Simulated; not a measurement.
BAs 24R (hchhchhh) (a stacking that need not occur in nature), space group R3m.

```
CELL_PARAMETERS angstrom
      3.38787     0.00000     0.00000
     -1.69393     2.93398     0.00000
      0.00000     0.00000    67.05344
ATOMIC_POSITIONS crystal
  B  0.00000 0.00000 0.00011
  As 0.00000 0.00000 0.03140
  B  0.66667 0.33333 0.04186
  As 0.66667 0.33333 0.07284
  B  0.33333 0.66667 0.08324
  As 0.33333 0.66667 0.11456
  B  0.66667 0.33333 0.12502
  As 0.66667 0.33333 0.15631
  B  0.33333 0.66667 0.16677
  As 0.33333 0.66667 0.19775
  B  0.00000 0.00000 0.20816
  As 0.00000 0.00000 0.23947
  B  0.33333 0.66667 0.24995
  As 0.33333 0.66667 0.28121
  B  0.00000 0.00000 0.29170
  As 0.00000 0.00000 0.32297
  B  0.33333 0.66667 0.33344
  As 0.33333 0.66667 0.36473
  B  0.00000 0.00000 0.37519
  As 0.00000 0.00000 0.40617
  B  0.66667 0.33333 0.41658
  As 0.66667 0.33333 0.44789
  B  0.00000 0.00000 0.45836
  As 0.00000 0.00000 0.48965
  B  0.66667 0.33333 0.50010
  As 0.66667 0.33333 0.53108
  B  0.33333 0.66667 0.54149
  As 0.33333 0.66667 0.57280
  B  0.66667 0.33333 0.58328
  As 0.66667 0.33333 0.61455
  B  0.33333 0.66667 0.62504
  As 0.33333 0.66667 0.65630
  B  0.66667 0.33333 0.66678
  As 0.66667 0.33333 0.69807
  B  0.33333 0.66667 0.70853
  As 0.33333 0.66667 0.73951
  B  0.00000 0.00000 0.74991
  As 0.00000 0.00000 0.78122
  B  0.33333 0.66667 0.79169
  As 0.33333 0.66667 0.82298
  B  0.00000 0.00000 0.83344
  As 0.00000 0.00000 0.86442
  B  0.66667 0.33333 0.87482
  As 0.66667 0.33333 0.90613
  B  0.00000 0.00000 0.91662
  As 0.00000 0.00000 0.94788
  B  0.66667 0.33333 0.95837
  As 0.66667 0.33333 0.98964
```

Computed with PBE (plane waves to 420 eV, PAW). No spin–orbit coupling; PBE gaps are too small against experiment. Its k-point mesh 9×9×1, Fermi–Dirac width 0.01 eV.

**Question.** List the levels next to the gap at Γ of this cell's own (folded) zone, from the top of the valence band (the table ends after a fixed count of bands, which can cut a degenerate set).

**Answer.** 
| band | E − E_v (eV) |
|---|---|
| v4 | -0.058 |
| v3 | -0.058 |
| v2 | 0.000 |
| v1 | 0.000 |
| c1 | 2.163 |
| c2 | 2.171 |
| c3 | 2.171 |
| c4 | 2.260 |
